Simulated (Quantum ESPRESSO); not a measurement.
**Converging the plane-wave cutoff: MgTl (P4mm, 2 atoms in the cell)**

```yaml
crystal:
  lattice:
    - [3.61961, 0.00000, 0.00000]
    - [0.00000, 3.61961, 0.00000]
    - [0.00000, 0.00000, 3.61961]
  atoms:
    - { symbol: Mg, position: [0.00000, 0.00000, 0.01381] }
    - { symbol: Tl, position: [0.50000, 0.50000, 0.50000] }
```

Method: LDA (PZ), GBRV 1.5 ultrasoft (LDA) pseudopotentials (plane waves; Quantum ESPRESSO).

Base settings: ecutwfc = 40 Ry; ecutrho = 200 Ry; occupations = smearing; smearing = gaussian; degauss = 0.0073499 Ry; potentials = {Mg: mg_lda_v1.4.uspp.F.UPF, Tl: tl_lda_v1.2.uspp.F.UPF}; K_POINTS = automatic 3 3 3 0 0 0; conv_thr = 1e-11 Ry; mixing_beta = 0.3.

Moved along: ecutrho.

The second cell is the first with its lattice scaled by 0.98.

The mesh stays at the base's, so the ladder's end is converged at best in this setting alone.

Only quantities that move along the ladder and can be compared are tabulated.

The count of work is k-points × plane waves × bands × iterations; it is no time. 

The starting cell comes from a database of computed structures (which also holds hypothetical and non-ambient phases and stackings), without a prior relaxation at this level. Its lattice was rescaled by up to half a per cent. One atom was moved a little off its site on purpose. Without a gap this mesh is coarse (it stands for a supercell whose shortest vector is 11 Å).

Steps (ecutwfc): 14 Ry; 16 Ry; 20 Ry; 22 Ry; 24 Ry; 32 Ry; 36 Ry; 40 Ry; 44 Ry; 48 Ry; 54 Ry; 70 Ry; 96 Ry.

What is the coarsest ecutwfc that holds the forces within 0.01 eV/Å of the last step, with all finer ones?

20 Ry, at 0.13 of the last step's count of work; the step before is off by 0.093 eV/Å.

What is the coarsest ecutwfc that holds the energy of the compressed cell less the first within 0.2 meV/atom of the last step, with all finer ones?

44 Ry, at 0.31 of the last step's count of work; the step before is off by 0.81 meV/atom.

What is the coarsest ecutwfc that holds the free energy within 5 meV/atom?

Not settled: the last two steps still differ by 3.9 meV/atom, over half the tolerance, so the ladder does not show it.

| ecutwfc | free energy less the last step's (meV/atom) | energy of the compressed cell less the first (meV/atom) | pressure (GPa) | largest difference of a force vector from the last step's (eV/Å) | count of work / last |
|---|---|---|---|---|---|
| 14 Ry | 23822.70 | 1077.97 | -479.90 | 0.157 | 0.071 |
| 16 Ry | 12993.29 | 158.78 | -295.27 | 0.093 | 0.069 |
| 20 Ry | 3443.48 | 253.17 | -101.44 | 0.001 | 0.13 |
| 22 Ry | 1752.75 | 105.43 | -57.90 | 0.005 | 0.18 |
| 24 Ry | 928.29 | 13.77 | -32.91 | 0.001 | 0.14 |
| 32 Ry | 105.25 | 35.40 | -0.02 | 0.000 | 0.23 |
| 36 Ry | 62.40 | 35.21 | 0.76 | 0.000 | 0.23 |
| 40 Ry | 32.74 | 34.80 | 1.27 | 0.000 | 0.29 |
| 44 Ry | 20.00 | 34.14 | 1.90 | 0.000 | 0.31 |
| 48 Ry | 17.31 | 34.01 | 2.16 | 0.000 | 0.38 |
| 54 Ry | 14.55 | 33.91 | 1.99 | 0.000 | 0.53 |
| 70 Ry | 3.89 | 34.03 | 2.18 | 0.000 | 0.62 |
| 96 Ry | 0.00 | 33.99 | 2.20 | 0.000 | 1.0 |

At the lowest cutoff the pressure lies 482 GPa under the last step's, the usual sign of Pulay stress in an incomplete plane-wave basis.
